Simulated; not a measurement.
Substrate model: Si(111) 1x1 surface, 6 top atoms, 3 bilayers, bottom bilayer H-capped and fixed, every top atom capped by H; cell 11.5 x 6.6 Å; two neighbouring H replaced by OH; about 7 Å thick over the host's atoms, 18 atoms held. Level of theory: PBE-D3(BJ) (plane waves to 420 eV, PAW). k mesh 1 x 2 x 1. The slab states were run without spin polarisation. No spin-orbit coupling. A thicker slab, a larger cell or a denser mesh can move such energies by a tenth of an eV or more. All energies are electronic energies at 0 K, without vibrations. Each state was relaxed from one prepared geometry.

One TMI a cell is brought to Si(111):H with two OH. Relaxed result near the molecule:

```
atom    x (Å)   y (Å)   z (Å)
------  -----  ------  ------
H(29)   3.838  -0.042  10.986
H(44)   7.669   6.736  11.027
H(45)   9.620   3.294  11.034
O(46)   5.456   3.441  11.175
H(47)   4.504   3.499  11.404
H(49)   1.712   3.095  11.775
In(a0)  6.385   3.365  13.526
C(a1)   4.542   4.407  14.103
H(a2)   3.691   3.716  14.166
H(a3)   4.669   4.888  15.082
H(a4)   4.310   5.198  13.378
C(a5)   8.267   4.463  13.310
H(a6)   8.371   5.189  14.126
H(a7)   9.126   3.781  13.324
H(a8)   8.273   5.021  12.365
C(a9)   6.421   1.179  13.614
H(a10)  6.228   0.828  14.637
H(a11)  5.637   0.762  12.968
H(a12)  7.390   0.779  13.292
```

### Question
What is the adsorption energy against the free TMI and the slab before, and how much of it is dispersion?

### Answer
-0.68 eV (negative: bound); the D3 term gives -0.51 eV of it. Bonds to the surface: O(46)-In(a0) 2.53 Å.

Here TMI is trimethylindium.
